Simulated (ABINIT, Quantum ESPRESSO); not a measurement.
Ba (Im-3m, 1 atom in the cell) computed with different codes at matched settings

Self-consistent single point.

```
CELL_PARAMETERS angstrom
     -2.50799     2.50799     2.50799
      2.50799    -2.50799     2.50799
      2.50799     2.50799    -2.50799
ATOMIC_POSITIONS crystal
  Ba 0.00000 0.00000 0.00000
```

Shared settings, as Quantum ESPRESSO writes them: occupations = smearing; smearing = gaussian; degauss = 0.0073499 Ry; noncolin = true; lspinorb = true; K_POINTS = automatic 8 8 8 0 0 0. Potentials and cutoffs stand in the table.

| code | model | pressure (GPa) | cutoff |
|---|---|---|---|
| ABINIT | PBE, spin-orbit coupling, norm-conserving pseudopotentials (PseudoDojo nc-fr-04 PBE standard) | -0.04 | 56 Ry |
| Quantum ESPRESSO | PBE, spin-orbit coupling, PSlibrary fully relativistic PAW (PBE) pseudopotentials | -0.02 | 45 Ry |

The spread over the programs that give each value: pressure within 0.02 GPa.

The starting cell has typed, rounded lattice constants, without a prior relaxation at this level. Its lattice was rescaled by a random factor within 2.5 % of one.

Left out of this page: Elk, FLEUR and SIESTA (not drawn, or without a comparable value).
